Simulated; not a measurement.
Start from MgSe in the rock salt structure (space group Fm-3m, No. 225; a = 5.472 Å). Axes: x, y, z lie along the cube axes.

Method: Kohn–Sham DFT with the r2SCAN functional, run with PAW and 500 eV plane waves, spin-orbit coupling left out.

Strains are applied to the cell and any free atomic positions relax.

One change was made to it. Results:

The electron mass goes from 0.48 mₑ along k, 0.25 mₑ across (at X) to 0.46 mₑ along k, 0.26 mₑ across (at X); the band gap falls by 0.09 eV to 2.39 eV.

Question: Name the change that was made.
(A) uniaxial strain ε_zz = −1.50 %
(B) uniaxial strain ε_zz = −0.50 %
(C) uniaxial strain ε_zz = −1.00 %
(D) uniaxial strain ε_zz = −3.00 %

Answer: D, uniaxial strain ε_zz = −3.00 %. For comparison, the band gap in the other runs: uniaxial strain ε_zz = −1.00 % gives 2.45 eV; uniaxial strain ε_zz = −1.50 % gives 2.43 eV; uniaxial strain ε_zz = −0.50 % gives 2.46 eV.

Masses are band curvatures over ±0.01 Å⁻¹ around the edge. Along k means along the line from Γ to the band edge. Stability against distortions was not tested.
